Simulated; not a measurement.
## IrGe4, pressure series

Take IrGe4 (space group P3_121, No. 152; a = 6.199 Å, c = 7.791 Å; a cell from a computed database, its experimental status unchecked) as the base.

Cell and atoms are relaxed at each pressure.

Method: plane-wave PAW DFT at the PBEsol level (unnamed code 420 eV), no spin-orbit coupling.

| pressure (GPa) | volume per atom (Å³/atom) |
|---|---|
| -2 | 17.583 |
| -1 | 17.431 |
| 0 | 17.287 |
| 0.3 | 17.245 |
| 0.7 | 17.191 |
| 1.5 | ? |
| 3 | 16.894 |
| 5 | 16.659 |
| 10 | 16.141 |

Task: Fit the third-order Birch–Murnaghan form P(V) = (3B₀/2)[(V₀/V)^(7/3) − (V₀/V)^(5/3)]·[1 + (3/4)(B₀′ − 4)((V₀/V)^(2/3) − 1)] (squares taken in P) to the rows shown and predict the withheld row.

Result: Least squares on the printed values gives V₀ = 17.287 Å³/atom, B₀ = 123 GPa, B₀′ = 4.9; this predicts 17.084 Å³/atom, and the run gives 17.085 Å³/atom, in agreement.

Load acts through the strain it causes; cell and atoms are relaxed under it. No phonon test of stability was made. No other phases were tried under pressure. All final runs are without spin polarisation. An odd electron count without spin: IrGe4.
